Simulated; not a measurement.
## NH3 on the 1x1 (0001) surface of hcp Ti, one in a 2x2 cell, started at the site 'top Ti'

Level of theory: r2SCAN, at the PBE geometry (plane waves to 500 eV, PAW).

Model: 20-atom slab, 6.8 Å thick at the start under the adsorbate (thin: gaps and levels are the slab's own), 6x6x1 mesh, Fermi-Dirac 0.1 eV, dipole correction, single point; on the structure that PBE left under its start's symmetry; no spin, no spin-orbit, no U, no dispersion correction. At the end it is bonded to Ti. In PBE it is, or lies within 0.03 eV of, the lowest of the starts that converged; the order may differ at this level.

```
Property                                                                                                                   Value
--------------------------------------------------------------------------------------  ----------------------------------------
adsorption energy against NH3(g) at the same level                                                                      -1.01 eV
work function of the top face                                                                                            2.31 eV
change of the work function                                                                                             -2.21 eV
change of the step from the bottom to the top vacuum level, against the clean slab                                      -2.20 eV
height of the binding atom over the mean of the host atoms within 0.3 Å of the top one                                  222.0 pm
nearest host atoms of the binding atom                                                  Ti at 2.22 Å, Ti at 3.97 Å, Ti at 3.97 Å
cost                                                                                                 very roughly 4 core-minutes
```

A negative adsorption energy means that the adsorbate is more stable on the surface than in its reference.
